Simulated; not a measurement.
```
CoRu2
1.0
    2.68011     0.00000     0.00000
   -1.34005     2.32104     0.00000
    0.00000     0.00000    35.09000
Ru Co
6 3
Direct
  0.33333   0.66667   0.26311
  0.66667   0.33333   0.32219
  0.33333   0.66667   0.38316
  0.66667   0.33333   0.44494
  0.33333   0.66667   0.50543
  0.66667   0.33333   0.56602
  0.00000   0.00000   0.62576
  0.33333   0.66667   0.67983
  0.00000   0.00000   0.73480
```
Starting moments (μB, in the order of the record's atoms Ru Ru Ru Ru Ru Ru Co Co Co): 0.0 0.0 0.0 0.0 0.0 0.0 1.7 1.7 1.7.

These are PBE+D3(BJ) (plane waves to 420 eV, PAW) values and carry that method's errors. Spin–orbit coupling is left out; the geometry lies near a switch of the D3 term's coordination numbers. Its k-point mesh 18×18×1, Fermi–Dirac width 0.05 eV. A dipole correction is on.

### Question
Name the layers and their stacking, and give its binding.

### Answer
Co, three planes-slab (1×1) on hcp Ru, six planes-slab (1×1), started at parallel, shifted by (2/3,1/3) (facing atoms over hollows or bridges; layers strained to one cell; started ferromagnetic); the local minimum reached from a spacing of 2.3 Å, and another start can end elsewhere.
* **step of the vacuum level across the stack (top less bottom)**: -0.46 eV
* **in-plane strain of Co, three planes-slab against the same thin slab relaxed alone**: +10.4 %
* **interaction energy of the frozen layers**: -343.4 meV/Å²
* **interaction energy without the D3 term at this geometry**: -260.9 meV/Å²
* **work functions of the lower and upper faces**: 5.05 and 4.59 eV
